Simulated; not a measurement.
Start from black phosphorus, P (space group Cmce, No. 64; layered, stacked along the Cartesian y axis; relaxed with 0.1 eV smearing).

```
P
1.0
    1.66147    -5.09300     0.00000
    1.66147     5.09300     0.00000
    0.00000     0.00000     4.15785
P
4
Direct
  0.89346   0.10654   0.07150
  0.10654   0.89346   0.92850
  0.39346   0.60654   0.42850
  0.60654   0.39346   0.57150
```

Level of theory: PBE-D3(BJ) (plane waves to 420 eV, PAW, without spin-orbit coupling), earlier PAW set.

Before the change:

```
Quantity   Result
--------  -------
Pressure  0.0 GPa
Band gap     zero
```

It is then changed as follows: the cell is scaled by 1.0065 in all directions; the atoms relax in the strained cell.

Task: What happens to the largest internal atomic displacement, energy relative to the base, pressure and band gap?

Result: The largest internal atomic displacement comes out as 0.011 Å; the energy goes up by 0.9 meV/atom; the pressure (mean of the normal stresses, compression positive) goes from zero to -0.9 GPa; the band gap stays zero.

Whether these cells are dynamically stable was not tested. The zero gap is a result of this level of theory at its own relaxed cell: real black phosphorus is a narrow-gap semiconductor at ambient pressure.

The program is an electronic-structure code.
